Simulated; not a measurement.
Base system: SnTe in the rock salt structure (space group Fm-3m, No. 225; a = 6.289 Å).

Now apply this change: Re takes the place of Te on all its sites, then cell and atoms are relaxed.

Levels (PAW, earlier PAW set): PBEsol (420 eV, spin-orbit coupling left out); r2SCAN (500 eV, no spin-orbit coupling).

The geometry is relaxed with PBEsol.

| Item | Result |
|---|---|
| PBEsol pressure | 0.0 GPa |

### Question
How does going to r2SCAN change the pressure?

### Answer
The pressure goes from zero to 2.5 GPa.

Single points use the geometry relaxed with PBEsol. Their cutoffs differ, which shifts pressures a little. Whether these cells are dynamically stable was not tested. As relaxed here, ReSn is a hypothetical phase, not in the database extracts checked. The final runs are not spin-polarised. An odd electron count without spin: ReSn. ReSn has a high density of states at the Fermi level and may be magnetic at this level.
